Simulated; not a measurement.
Start of a relaxation of (Si)7/(AlP)7 zinc blende (110) superlattice on Si -2.0%:

```
CELL_PARAMETERS angstrom
      3.79166     0.00000     0.00000
      0.00000     5.35800     0.00000
      0.00000     0.00000    27.63080
ATOMIC_POSITIONS crystal
  Si 0.00000 0.00000 0.00000
  Si 0.50000 0.25000 0.00000
  Si 0.50000 0.50000 0.07099
  Si 0.00000 0.75000 0.07099
  Si 0.00000 0.00000 0.14199
  Si 0.50000 0.25000 0.14199
  Si 0.50000 0.50000 0.21298
  Si 0.00000 0.75000 0.21298
  Si 0.00000 0.00000 0.28397
  Si 0.50000 0.25000 0.28397
  Si 0.50000 0.50000 0.35497
  Si 0.00000 0.75000 0.35497
  Si 0.00000 0.00000 0.42596
  Si 0.50000 0.25000 0.42596
  Al 0.50000 0.50000 0.49739
  P  0.00000 0.75000 0.49739
  Al 0.00000 0.00000 0.56925
  P  0.50000 0.25000 0.56925
  Al 0.50000 0.50000 0.64112
  P  0.00000 0.75000 0.64112
  Al 0.00000 0.00000 0.71298
  P  0.50000 0.25000 0.71298
  Al 0.50000 0.50000 0.78484
  P  0.00000 0.75000 0.78484
  Al 0.00000 0.00000 0.85671
  P  0.50000 0.25000 0.85671
  Al 0.50000 0.50000 0.92857
  P  0.00000 0.75000 0.92857
```

Method: PBE (plane waves to 420 eV, PAW). Spin–orbit coupling is left out. Its k-point mesh 6×5×1, Fermi–Dirac width 0.01 eV.

Held fixed: cell quantities a, b, angles; free forces relaxed under 0.02 eV/Å.

Q: What does it relax into, and how much energy is released?

A: The energy falls by 0.275 eV, and the end has space group Pmm2, which the start had and the run cannot lower.

```
CELL_PARAMETERS angstrom
      3.79166     0.00000     0.00000
      0.00000     5.35800     0.00000
      0.00000     0.00000    27.59559
ATOMIC_POSITIONS crystal
  Si 0.00000 0.98516 0.00098
  Si 0.50000 0.23768 0.00049
  Si 0.50000 0.47368 0.07193
  Si 0.00000 0.72759 0.07061
  Si 0.00000 0.97460 0.14178
  Si 0.50000 0.22893 0.14246
  Si 0.50000 0.47436 0.21298
  Si 0.00000 0.72868 0.21298
  Si 0.00000 0.97460 0.28418
  Si 0.50000 0.22893 0.28350
  Si 0.50000 0.47368 0.35403
  Si 0.00000 0.72759 0.35535
  Si 0.00000 0.98516 0.42498
  Si 0.50000 0.23768 0.42547
  Al 0.50000 0.50803 0.49669
  P  0.00000 0.77018 0.49693
  Al 0.00000 0.02069 0.56867
  P  0.50000 0.27730 0.56989
  Al 0.50000 0.51972 0.64143
  P  0.00000 0.77707 0.64075
  Al 0.00000 0.01921 0.71298
  P  0.50000 0.27651 0.71298
  Al 0.50000 0.51972 0.78454
  P  0.00000 0.77707 0.78521
  Al 0.00000 0.02069 0.85729
  P  0.50000 0.27730 0.85608
  Al 0.50000 0.50803 0.92927
  P  0.00000 0.77018 0.92903
```
